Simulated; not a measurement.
The parent structure is InP in the zinc blende structure (space group F-43m, No. 216; a = 5.8782 Å).

One thing is altered: Al takes the place of In on all its sites, then cell and atoms are relaxed.

Levels (PAW): PBEsol (420 eV, spin-orbit coupling left out); r2SCAN (500 eV, spin-orbit coupling left out); HSE06 (420 eV, without spin-orbit coupling).

At the geometry relaxed with PBEsol, these levels gave the following band gaps, in shuffled order: (a) 2.28 eV, (b) 1.45 eV, (c) 1.92 eV.

Task: Match each gap to its level.

Result: (a) HSE06; (b) PBEsol; (c) r2SCAN.

Single points use the geometry relaxed with PBEsol. HSE06 gaps are upper bounds (no full band path). Whether these cells are dynamically stable was not tested.
